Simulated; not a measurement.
Crystal: MoS₂ in a hypothetical stacking with Mo directly above Mo (as in 2H-NbS₂; natural 2H-MoS₂ has Mo above S) (P6_3/mmc, 6 atoms a cell, 17.4 Å³ an atom, 3 GPa at this level); both levels run on this one cell.

Complex bands along the normal of (001) by the program (plane waves, PAW, no spin-orbit coupling). r2SCAN gives a gap of 0.96 eV and a slowest mid-gap decay of 0.212 1/Å.

Problem. What does PBE give on the same cell, and what does that do to the current through 2 nm?

Solution. Gap 0.85 eV, κ = 0.203 1/Å. The mid-gap transmission through 2 nm changes by exp(2 × 20 × (0.212 − 0.203)) = a factor of 1.4 against r2SCAN.

The program is a code for electronic structure.
